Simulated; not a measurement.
A periodic model of amorphous In22WO36:

```
In22WO36
1.0
    9.24694    -0.16167     0.01409
   -0.16167     9.46851    -0.35386
    0.01409    -0.35386     9.23016
In W O
22 1 36
Cartesian
  5.90471   0.06519   2.24579
  5.71593   3.18859   0.16881
  6.79866   1.71742   6.33681
  0.97171   0.39989   6.83394
  3.85599   1.84939   4.73816
  6.81857   8.52727   7.54585
  0.16206   0.88160   3.80673
  5.11000   7.90937   4.66410
  0.13739   4.92992   1.78304
  6.61169   6.38997   1.10835
  3.55646   5.11167   3.23611
  5.67459   5.06706   6.51293
  2.31500   8.11197   2.57003
  0.81295   7.19092   8.71058
  8.20223   7.10689   4.46484
  2.54164   3.20722   7.71002
  3.69995   6.09315  -0.01197
  2.39444   6.31605   6.13573
  2.71478   2.17154   1.35087
  8.87219   1.37225   0.65748
  3.67987   8.98209   8.09419
  6.76839   3.66205   3.66739
  0.14620   4.20110   5.43568
  6.70915   7.07500   5.98314
  0.55150   3.09824   6.83657
  7.01569   4.08961   1.63675
  5.28075  -0.08411   6.78575
  5.98371   1.82259   4.39931
  1.96205   5.94594   2.06272
  1.36499   0.66916   2.01567
  5.36205   5.07621   4.41402
  8.33645   0.26256   5.84363
  0.04673   5.99458   6.05127
  0.55530   8.32421   3.73077
  1.92724   4.50951   4.95898
  4.23506   6.58168   7.20283
  4.66537   6.26941   1.80623
  7.40806   3.78536   5.96441
  5.92729   4.82944   8.58210
  8.48318   5.14941   3.71750
  4.32892   3.06960   6.53239
  2.69381   8.07647   0.39309
  3.65940   3.85571   0.26695
  1.94006   1.19460   5.16385
  4.67513   1.25245   0.78209
  7.75180   1.02677   2.34560
  5.95713   8.26575   0.12809
  3.24521   6.99909   4.34756
  4.22363  -0.14494   3.57222
  2.33823   1.17130   8.33279
  7.14278   1.49170   8.44051
  0.81046   3.23105   0.80273
  3.58971   3.03526   3.03936
  1.93432   5.31651   8.05468
  1.87604   8.12890   7.01333
  6.63095   7.81878   3.12323
  8.66003   6.43343   0.69807
  9.02501   2.80898   4.08396
  8.82427   8.78398   8.22722
```

Methods: PBE, scalar-relativistic without spin-orbit coupling; r2SCAN, scalar-relativistic without spin-orbit coupling; HSE06, scalar-relativistic without spin-orbit coupling. Neutral PBE cell, which sets geometry, pressure and energy: sampling: a 2×2×2 Γ-centred mesh; Fermi-Dirac width 0.02 eV; no spin polarisation. Exact exchange is cut at the faces of this 9 Å cell, which leaves hybrid gaps a finite-size error.

Preparation: random packing, a CHGNet melt and quench, and a DFT relaxation. O atoms were pushed apart under 1.9 Å during the dynamics, to hinder bonds among them. The hot cell started wider than the set density and was brought back towards it in steps. It is the lowest in DFT energy of 2 quenches. It is a model cell: composition and starting density were chosen by hand, and all elements were melted together. No dispersion term was used. Its density started from a set value of 6.68 and ended at 6.76 g/cm³. The quench (nominally 51 K/ps over its main leg) was far faster than any real one, so the model tends to hold more defects than a real film. One small periodic cell is one sample of the glass; other quenches scatter about these values. Volume and shape were free in the relaxation.

Task: Give the pressure, the energy against reference phases and the spacing of the highest filled and lowest empty levels.

Result: 
```yaml
Pressure on a 2×2×2 Γ-centred mesh: 0.23 GPa
Largest force and stress component on that mesh (the relaxation ran on the zone centre alone): 0.08 eV/Å and 0.3 GPa
Energy relative to bixbyite In2O3 + WO3 (P4/nmm) (lowest mix at this level among the phases computed, not always the ambient ones): 0.146 eV/atom
Level gap on a 2×2×2 Γ-centred mesh (PBE): 0.65 eV
Level gap at the zone centre (PBE): 0.67 eV
Level gap at the zone centre (r2SCAN): 1.17 eV
Level gap at the zone centre (HSE06): 2.16 eV
Distance between the nearest levels spread over more than a fifth of the atoms or a third of the atoms of their main element (six at least) (PBE, zone centre): 0.88 eV
```

Task: At PBE and the zone centre, how localised are the states just below and above the Fermi level (participation number: the atoms over which a state spreads)?

Result: The highest filled state is spread over 4.2 atoms' worth, largest on O44, with weights by element (charge in smoothed Voronoi cells) O 0.95, In 0.04, W 0.00. The lowest empty state is spread over 54.0 atoms' worth, largest on In21, with weights by element (charge in smoothed Voronoi cells) O 0.54, In 0.46, W 0.01.

At PBE the levels at the filled edge of the gap are localised (band-tail or defect states).

Cut-offs for bonds: In-In 3.12 Å, In-W 3.08 Å, In-O 2.60 Å, W-W 3.04 Å, W-O 2.51 Å, O-O 1.58 Å. Two cations that share two anions don't count as bonded, nor two that share one unless they lie closer than In-In 3.04 Å, In-W 3.00 Å, W-W 2.95 Å.

Added carriers, by PBE, scalar-relativistic without spin-orbit coupling on the zone centre alone. Charged cells keep the cell fixed and stand in a uniform background, with no image correction, at a width of 0.01 eV; where the count is odd the moment is locked at 1 μB, unless the neutral cell bore moments. Each starts from the undistorted neutral geometry alone. PBE's self-interaction favours spread-out carriers, so it can miss traps that a hybrid finds.

Task: What happens at PBE when the cell takes an extra electron and the atoms relax?

Result: Relaxation lowers the charged cell by 0.01 eV. The largest moves are O32 0.02 Å, O26 0.01 Å, O25 0.01 Å, O27 0.01 Å. The level that holds the added charge spreads over 54.1 atoms' worth, most on In21 (weight 0.03): a carrier spread over the cell. No bond crosses its cut-off with a change of over 0.15 Å (metal-metal contacts aside). Made neutral again at that geometry, the cell lies +0.01 eV from the neutral start.

Task: What happens at PBE when the cell takes a hole and the atoms relax?

Result: Relaxation lowers the charged cell by 0.09 eV. The largest moves are O44 0.15 Å, In10 0.10 Å, O25 0.09 Å, In7 0.07 Å. The level that was emptied spreads over 8.1 atoms' worth, most on O44 (weight 0.22): a partly localised carrier. No bond crosses its cut-off with a change of over 0.15 Å (metal-metal contacts aside). Made neutral again at that geometry, the cell lies +0.15 eV from the neutral start (a closed shell was imposed there, with levels 0.31 eV apart, so this is an upper bound).
